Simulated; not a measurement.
A relaxation of the atoms of CsCl (rock-salt phase, not the CsCl-type structure stable at ambient conditions; I4mm with one atom displaced, 2 atoms in the cell) with the unnamed code.

Method: LDA (PW92), default PAW files made with PBE (plane waves; the unnamed code).

The change in words: one atom moved by 0.15 angstrom; relax: default → atoms; relax.f_tol: default → 0.2 eV/Å. Reference geometry:
```
CsCl
1.0
    0.00000     3.49603     3.49603
    3.49603     0.00000     3.49603
    3.49603     3.49603     0.00000
Cs Cl
1 1
Direct
  0.00000   0.00000   0.00000
  0.50000   0.50000   0.50000
```

Reference input (self-consistent single point, DFT, LDA (PW92), plane waves, default PAW files made with PBE): basis.ecutwfc = 30.9 Ry; kpoints.mp_grid.grid = 6 6 6; hamiltonian.xc = lda; hamiltonian.pseudopotentials = {kind: paw} (the program's default PAW files); scf.occupations.method = fixed. This run's input differs from it in these lines:

```diff
@@ -6,3 +6,3 @@
   atoms:
-    - { symbol: Cs, position_ang: [0.000000, 0.000000, 0.000000] }
+    - { symbol: Cs, position_ang: [-0.000000, -0.000000, 0.150001] }
     - { symbol: Cl, position_ang: [3.496030, 3.496030, 3.496030] }
@@ -20,2 +20,4 @@
     method: fixed
+relax:
+  f_tol: 0.2
 output:
```

Output, abridged:

```
   [... SCF lines of the steps left out ...]
relax step   1: F+E_penalty+E_count = -6552.86307880 eV  Δ(F+E_penalty+E_count) = +0.000e0 eV  max|allowed force component| = 1.160e-1 eV/Å  Δτ_max = 0.0000 Å  (6 SCF iters, dr2 threshold 1.00e-4 eV, accepted)
relax step   2: F+E_penalty+E_count = -6552.86307880 eV  Δ(F+E_penalty+E_count) = -2.638e-9 eV  max|allowed force component| = 1.160e-1 eV/Å  Δτ_max = 0.0000 Å  (2 SCF iters, accepted)
the relaxation is at rest under the 8 symmetry operations that the run kept from its start: a minimum is not shown …
Stability not checked: this state was not tested for a lower state beside it, because too few of the mixer's solves of this state at the end of the SCF gave a …
Free energy (F): -6552.863079 eV
Internal energy: -6552.863079 eV  (E = F + TS)
E sigma→0 (E₀):  -6552.863079 eV
Fermi energy:    0.910126 eV
--- Forces (eV/Å), atoms counted from 1 ---
  atom   1  Cs    -0.00000000     0.00000000    -0.11599628
  atom   2  Cl     0.00000000     0.00000000     0.11599282
   [... lines left out ...]
  The stress holds the Pulay correction. Without it, at fixed plane waves, as pw.x and ABINIT print it: P = -1.5217 GPa
--- Relaxed structure (2 steps of the walk, 2 accepted, 0 SCFs on fresh bases) ---
  F+E_penalty+E_count = -6552.86307880 eV   max|allowed force component| = 1.160e-1 eV/Å
  atoms:
    - { symbol: Cs, position: [0.021453048171783427, 0.021453048171783427, -0.021453048171783427] }
    - { symbol: Cl, position: [0.5, 0.5, 0.5] }
```

The run met its force tolerance without moving the atoms: the largest force at the start, 0.116 eV/Å, was already below the loose f_tol of 0.2 eV/Å. The Cs atom therefore stays 0.15 Å off its site.  The full log also holds: “iter 5 did not close the SCF: its close was put off for the readings that it lacked (scf_convergence_deferred on its scf_iter line)”.

Summary of the result:
```
Quantity                                                 Result
------------------------------------------------  -------------
Free energy E − TS (on the zero of these files)   -6552.8631 eV
Top of the valence band (on the code's own zero)        0.91 eV
Gap on the k-point mesh                                 4.50 eV
Pressure                                              -1.52 GPa
Largest force (vector length)                        0.116 eV/Å
Relaxation steps                                              2
```

The starting cell comes from a database of computed structures (which also holds hypothetical and non-ambient phases and stackings), without a prior relaxation at this level. Its lattice was rescaled by up to half a per cent. For this run, on top of that: one atom moved by 0.15 angstrom. The end of this relaxation is its displaced start, not a minimum; a tighter f_tol is needed for the atoms to move. The unnamed code's pressure includes its estimate of the finite-basis (Pulay) stress.

Keys are those of the unnamed code.
